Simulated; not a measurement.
# PbSe: strain along the normal

PbSe (rock salt, Fm-3m, 27.555 Å³/atom at rest) under an equal strain ε in the (001) plane with the normal axis free, as in a coherent film. LDA in a plane-wave DFT program (PAW, default set), 420 eV, 10×10×10 Γ-centred mesh, Fermi-Dirac smearing 0.05 eV; ions are relaxed within the symmetry of each cell.

Here s stands for strain and y for normal strain.

| strain (%) | normal strain (%) |
|---|---|
| -1.50 | 0.23 |
| -1.00 | 0.16 |
| -0.50 | 0.08 |
| 0.00 | 0.00 |
| 0.50 | -0.08 |
| 1.00 | -0.15 |
| 1.50 | -0.23 |
| 3.00 | ? |

Fit y of the 7 rows that show it with a straight line. Means: s 0, y 0.001. About the means, the sum of products is -1.0800 and the sum of squares of s is 7.0000; the slope is their ratio. Least squares gives y = 0.001 - 0.1543·s. Residuals (row less fit): -0.002, 0.005, 0.002, -0.001, -0.004, 0.003, 0.000; standard error 0.003 (degrees of freedom: 5). The slope, -0.15 ± 0.00, is the elastic response of the normal axis, −2C12/C11 for this plane.

**Question.** What does the fit predict for y at s = 3.00, and how far is the calculated value from it?

**Answer.** y = 0.001 - 0.1543 × 3.0 = -0.462%. The calculation gives -0.47%, 0.008% below the prediction (1.1 % of the range of y in the table). The row lies outside the fitted rows, so this is an extrapolation. The fitted rows scatter only by rounding.

This level leaves no gap over 0.05 eV at strain -1.00, -0.50, 0.00, where the mesh may be coarse. Rows are the converged runs of the series near zero and its far end; series whose fitted rows scatter by over a few per cent of the range, as at a crossing or softening among them, aren't shown in this form. Most that stay on the fit to the last digits aren't either.
